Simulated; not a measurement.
Consider ZnSiP2 in the chalcopyrite structure (space group I-42d, No. 122; a = 5.378 Å, c = 10.466 Å). Axes: x, y, z lie along a, b, c of the conventional cell.

Structures relaxed with r2SCAN (plane waves to 500 eV, PAW, scalar-relativistic without spin-orbit coupling).

Base:

Simulated powder pattern, Cu Kα1, λ = 1.54056 Å (kinematic, ideal powder, no thermal factors, no anomalous dispersion; the 8 strongest lines at most, above 2 %, up to 2θ = 90°):

```
2θ (°)  I/Imax (%)    hkl
------  ----------  -----
18.53           14  (101)
29.00          100  (112)
47.80           22  (220)
48.51           42  (204)
56.89           27  (312)
58.13           13  (116)
78.48           10  (316)
89.66           14  (424)
```

After one change:

Simulated powder pattern, Cu Kα1, λ = 1.54056 Å (kinematic, ideal powder, no thermal factors, no anomalous dispersion; the 8 strongest lines at most, above 2 %, up to 2θ = 90°):

```tsv
2θ (°)	I/Imax (%)
18.46	14
29.50	100
45.97	25
50.66	38
55.57	30
63.70	10
82.06	9.4
88.63	14
```

Problem. What was done to the base?
(A) uniaxial strain ε_zz = −0.49 %
(B) uniaxial strain ε_xx = +5.37 %
(C) strain tensor (xx, yy, zz, yz, xz, xy) = (−0.18, +1.11, −0.25, +0.55, +0.74, −0.27) %
(D) uniaxial stress, 8 GPa compression along z

Solution. D, uniaxial stress, 8 GPa compression along z. Its volume per atom is 18.34 Å³ against 18.92 Å³, and its space group is I-42d (No. 122).

Beyond what the load breaks, stability against distortions was not tested.

The program is an electronic-structure code.
